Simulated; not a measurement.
Zinc-blende AlN (metastable; the stable form is wurtzite) under load (space group I-4m2 when strained), PBE with spin-orbit coupling, rigid bands run with an electronic-structure code. Condition of this run: uniaxial stress along [001] of -22.5 GPa (compression positive) (the target of the relaxation). Band gap 2.89 eV, N_c = 1.29e19 cm⁻³ and N_v = 2.75e20 cm⁻³ at 300 K, conductivity masses along x (a = (0.00, 2.13, 2.40) Å; b = (2.13, 0.00, 2.40) Å; c = (2.13, 2.13, 0.00) Å) of 0.396 mₑ (electrons) and 0.767 mₑ (holes). Take k_BT = 0.02585 eV.

Task: A film of it is 3 nm thick, with its normal along the direction named. Estimate the confinement energies in an infinite well.

Result: ħ²π²/(2m t²) = 0.376 eV·nm²/(m/mₑ × t²) gives 106 meV for electrons and 54.5 meV for holes, so the gap would widen to about 3.05 eV. Finite barriers and nonparabolic bands lower this, and with several valleys or bands the heaviest mass along the normal sets the lowest level, not this average.

Task: Find the intrinsic carrier density and the intrinsic Fermi level.

Result: n_i = √(N_c N_v) exp(−E_g/2k_BT) = 5.96e19 × exp(−55.90) = 3.2e-5 cm⁻³. The level lies (k_BT/2) ln(N_v/N_c) = 40 meV from mid-gap (positive towards the conduction band). Each 0.1 eV added to the gap lowers n_i by a factor of 6.9.

Task: What thermal injection velocity √(2k_BT/πm) limits a ballistic channel along the direction named?

Result: 8.55e6 cm/s for electrons and 6.14e6 cm/s for holes, a ratio of √(m_h/m_e) = 1.39, for dilute carriers.

Rigid bands with the computed gap; masses take one relaxation time for all states. Geometry: cell and atoms relaxed with PBEsol.
